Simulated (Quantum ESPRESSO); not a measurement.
# Worked example: self-consistent single point of Ba₂PdO₃ (Immm, 6 atoms in the cell) in Quantum ESPRESSO

Method of the run: PBEsol, GBRV 1.5 ultrasoft (PBESOL) pseudopotentials (plane waves; Quantum ESPRESSO).

The input file:

```fortran
&control
    calculation = 'scf',
    prefix = 'pwscf',
    outdir = './tmp',
    pseudo_dir = './',
    tprnfor = .true.,
    tstress = .true.,
/
&system
    ibrav = 0,
    nat = 6,
    ntyp = 3,
    ecutwfc = 40,
    ecutrho = 320,
    occupations = 'smearing',
    smearing = 'fd',
    degauss = 0.0073499,
/
&electrons
    conv_thr = 1e-10,
    mixing_beta = 0.5,
/
ATOMIC_SPECIES
Ba   137.3270  ba_pbesol_v1.uspp.F.UPF
Pd   106.4200  pd_pbesol_v1.4.uspp.F.UPF
O     15.9990  o_pbesol_v1.2.uspp.F.UPF
CELL_PARAMETERS angstrom
  -1.9397400000     2.0575100000     6.6857450000
   1.9397400000    -2.0575100000     6.6857450000
   1.9397400000     2.0575100000    -6.6857450000
ATOMIC_POSITIONS crystal
Ba    0.6452900000    0.6452900000    0.0000000000
Ba    0.3547100000    0.3547100000    0.0000000000
Pd    0.0000000000    0.0000000000    0.0000000000
O     0.8457900000    0.8457900000    0.0000000000
O     0.1542100000    0.1542100000    0.0000000000
O     0.5000000000    0.0000000000    0.5000000000
K_POINTS automatic
6 6 6  0 0 0
```

The program printed (abridged):

```
     Message from routine setup:
     using ibrav=0 with symmetry is DISCOURAGED, use correct ibrav instead
     G-vector sticks info
     --------------------
     sticks:   dense  smooth     PW     G-vecs:    dense   smooth      PW
     Sum        3437    1719    611                69513    24651    5211

     bravais-lattice index     =            0
     lattice parameter (alat)  =      13.7178  a.u.
     unit-cell volume          =     720.2643 (a.u.)^3
     number of atoms/cell      =            6
     number of atomic types    =            3
     number of electrons       =        54.00
     number of Kohn-Sham states=           32
     kinetic-energy cutoff     =      40.0000  Ry
     charge density cutoff     =     320.0000  Ry
     scf convergence threshold =      1.0E-10
     mixing beta               =       0.5000
     number of iterations used =            8  plain     mixing
     Exchange-correlation= SLA  PW   PSX  PSC
                           (   1   4  10   8   0   0   0)

     crystal axes: (cart. coord. in units of alat)
               a(1) = (  -0.267213   0.283437   0.921011 )
               a(2) = (   0.267213  -0.283437   0.921011 )
               a(3) = (   0.267213   0.283437  -0.921011 )

     reciprocal axes: (cart. coord. in units 2 pi/alat)
               b(1) = (  0.000000  1.764060  0.542882 )
               b(2) = (  1.871163  0.000000  0.542882 )
               b(3) = (  1.871163  1.764060  0.000000 )

     ./ba_pbesol_v1.uspp.F.UPF
     Pseudo is Ultrasoft + core correction, Zval = 10.0
     Using radial grid of  907 points,  7 beta functions with:
     Q(r) pseudized with  6 coefficients,  rinner =    1.700   1.700   1.700
                                                       1.700   1.700   1.700
                                                       1.700

     ./pd_pbesol_v1.4.uspp.F.UPF
     Pseudo is Ultrasoft + core correction, Zval = 16.0
     Using radial grid of  887 points,  6 beta functions with:
     Q(r) pseudized with  8 coefficients,  rinner =    1.130   1.130   1.130
                                                       1.130   1.130

     ./o_pbesol_v1.2.uspp.F.UPF
     Pseudo is Ultrasoft + core correction, Zval =  6.0
     Using radial grid of  737 points,  5 beta functions with:
     Q(r) pseudized with  8 coefficients,  rinner =    0.900   0.900   0.900
                                                       0.900   0.900

     atomic species   valence    mass     pseudopotential
     Ba               10.00   137.32700     Ba( 1.00)
     Pd               16.00   106.42000     Pd( 1.00)
     O                 6.00    15.99900     O ( 1.00)

      8 Sym. Ops., with inversion, found

   Cartesian axes

     site n.     atom                  positions (alat units)
         1        Ba     tau(   1) = (   0.0000000   0.0000000   1.1886378  )
         2        Ba     tau(   2) = (   0.0000000   0.0000000   0.6533833  )
         3        Pd     tau(   3) = (   0.0000000   0.0000000   0.0000000  )
         4        O      tau(   4) = (   0.0000000   0.0000000   1.5579630  )
         5        O      tau(   5) = (   0.0000000   0.0000000   0.2840581  )
         6        O      tau(   6) = (   0.0000000   0.2834371   0.0000000  )

     number of k points=    46  Fermi-Dirac smearing, width (Ry)=  0.0073
                       cart. coord. in units 2pi/alat
        k(    1) = (   0.0000000   0.0000000   0.0000000), wk =   0.0092593
        k(    2) = (   0.3118606   0.2940099   0.0000000), wk =   0.0370370
        k(    3) = (   0.6237211   0.5880199   0.0000000), wk =   0.0370370
   [... 43 lines left out ...]

     Dense  grid:    69513 G-vectors     FFT dimensions: (  80,  80,  80)

     Smooth grid:    24651 G-vectors     FFT dimensions: (  60,  60,  60)

     Initial potential from superposition of free atoms

     starting charge      53.4724, renormalised to      54.0000

     negative rho (up, down):  2.670E-01 0.000E+00

     Self-consistent Calculation

     iteration #  1     ecut=    40.00 Ry     beta= 0.50
     Davidson diagonalization with overlap
     ethr =  1.00E-02,  avg # of iterations =  2.0

     negative rho (up, down):  2.550E-01 0.000E+00

     total energy              =    -433.73491821 Ry
     estimated scf accuracy    <       4.63337624 Ry

     iteration #  2     ecut=    40.00 Ry     beta= 0.50
     Davidson diagonalization with overlap
     ethr =  8.58E-03,  avg # of iterations =  2.3

     negative rho (up, down):  2.558E-01 0.000E+00

     total energy              =    -435.02630887 Ry
     estimated scf accuracy    <       8.58969064 Ry

     iteration #  3     ecut=    40.00 Ry     beta= 0.50
     Davidson diagonalization with overlap
     ethr =  8.58E-03,  avg # of iterations =  2.0

     negative rho (up, down):  2.552E-01 0.000E+00

     total energy              =    -436.03710344 Ry
     estimated scf accuracy    <       0.84481079 Ry

   [... 9 blocks of this kind left out ...]

     iteration # 13     ecut=    40.00 Ry     beta= 0.50
     Davidson diagonalization with overlap
     ethr =  1.79E-12,  avg # of iterations =  3.0

     negative rho (up, down):  2.518E-01 0.000E+00

     total energy              =    -436.11524677 Ry
     estimated scf accuracy    <          2.6E-10 Ry

     iteration # 14     ecut=    40.00 Ry     beta= 0.50
     Davidson diagonalization with overlap
     ethr =  4.86E-13,  avg # of iterations =  2.0

     negative rho (up, down):  2.518E-01 0.000E+00

     End of self-consistent calculation

          k = 0.0000 0.0000 0.0000 (  3101 PWs)   bands (ev):

   -40.1052 -40.0844 -39.4320 -15.9342 -15.7221  -7.3992  -6.2925  -6.1329
    -1.3777  -1.0839  -0.8264  -0.8263  -0.6736  -0.6375   5.8857   6.6801
     7.0637   7.0832   7.3356   7.5952   7.8268   7.9987   8.4913   8.6946
     8.9018   9.6064   9.7897  10.4467  12.8800  12.9026  14.1978  15.1826

          k = 0.3119 0.2940 0.0000 (  3073 PWs)   bands (ev):

   -40.1058 -40.0843 -39.4327 -15.8728 -15.7023  -7.3179  -6.3989  -6.2345
    -1.4152  -1.1868  -0.8656  -0.7517  -0.6445  -0.6101   5.5669   5.8683
     6.2497   6.9898   7.1325   7.5335   7.9368   8.1487   8.7572   8.7749
     8.8268   9.4760   9.6921  11.4292  13.4318  13.7052  15.0691  15.4966

   [... 44 blocks of this kind left out ...]

     the Fermi energy is    10.3847 ev

!    total energy              =    -436.11524677 Ry
     estimated scf accuracy    <          2.8E-11 Ry
     smearing contrib. (-TS)   =      -0.00319738 Ry
     internal energy E=F+TS    =    -436.11204939 Ry

     The total energy is F=E-TS. E is the sum of the following terms:
     one-electron contribution =    -159.05959142 Ry
     hartree contribution      =     113.13227892 Ry
     xc contribution           =    -108.07454871 Ry
     ewald contribution        =    -282.11018819 Ry

     convergence has been achieved in  14 iterations

     negative rho (up, down):  2.518E-01 0.000E+00

     Forces acting on atoms (cartesian axes, Ry/au):

     atom    1 type  1   force =     0.00000000   -0.00000000   -0.00182241
     atom    2 type  1   force =    -0.00000000    0.00000000    0.00182241
     atom    3 type  2   force =     0.00000000    0.00000000    0.00000000
     atom    4 type  3   force =     0.00000000    0.00000000   -0.00176484
     atom    5 type  3   force =     0.00000000    0.00000000    0.00176484
     atom    6 type  3   force =     0.00000000    0.00000000    0.00000000

     Total force =     0.003588     Total SCF correction =     0.000006

     negative rho (up, down):  2.518E-01 0.000E+00
          total   stress  (Ry/bohr**3)                   (kbar)     P=      -29.07
  -0.00020010  -0.00000000  -0.00000000          -29.44       -0.00       -0.00
   0.00000000  -0.00019022   0.00000000            0.00      -27.98        0.00
  -0.00000000   0.00000000  -0.00020258           -0.00        0.00      -29.80

   JOB DONE.
```

The run converged in 14 iterations.

The starting cell comes from a database of computed structures (which also holds hypothetical and non-ambient phases and stackings), without a prior relaxation at this level. Spin polarisation is off.

Cost on one core of a shared machine: roughly 3 min.
